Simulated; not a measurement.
wurtzite ZnO, (10-10) cell, on its own PBE lattice.

```
CELL_PARAMETERS angstrom
      3.27949     0.00000     0.00000
      0.00000     5.29381     0.00000
      0.00000     0.00000     5.68024
ATOMIC_POSITIONS crystal
  Zn 0.00000 0.99846 0.00000
  O  0.00000 0.37754 0.00000
  Zn 0.50000 0.49846 0.16667
  O  0.50000 0.87754 0.16666
  Zn 0.50000 0.99846 0.50000
  O  0.50000 0.37754 0.50000
  Zn 0.00000 0.49846 0.66667
  O  0.00000 0.87754 0.66666
```

Values marked by level come from PBE (plane waves to 420 eV, PAW); r2SCAN (plane waves to 500 eV, PAW); PBE with spin-orbit coupling (plane waves to 420 eV, PAW); HSE06 (plane waves to 420 eV, PAW); HSE06 with spin-orbit coupling (plane waves to 420 eV, PAW). Geometries and values that name no level are of the first. Values not marked SOC have no spin–orbit coupling; PBE gaps are too small against experiment. Its k-point mesh 9×6×6, Fermi–Dirac width 0.01 eV. HSE06 ran on meshes of its own (6×4×4, 5×3×3); its edges and gaps are taken over the mesh and over extra points off it, mostly where PBE has its edges.

All levels ran on one geometry.

```csv
level,mesh,gap (eV),valence edge over the mean potential (eV),conduction edge (eV)
PBE,9×6×6,0.74,3.07,3.81
r2SCAN,9×6×6,1.17,2.70,3.87
HSE06,6×4×4,…,…,…
PBE+SOC,9×6×6,0.73,3.09,3.81
HSE06+SOC,5×3×3,…,…,…
```

Problem. Some entries are withheld; supply them.

Solution. 
- HSE06, gap (eV): 2.43
- HSE06, valence edge over the mean potential (eV): 1.81
- HSE06, conduction edge (eV): 4.24
- HSE06+SOC, gap (eV): 2.42
- HSE06+SOC, valence edge over the mean potential (eV): 1.82
- HSE06+SOC, conduction edge (eV): 4.24
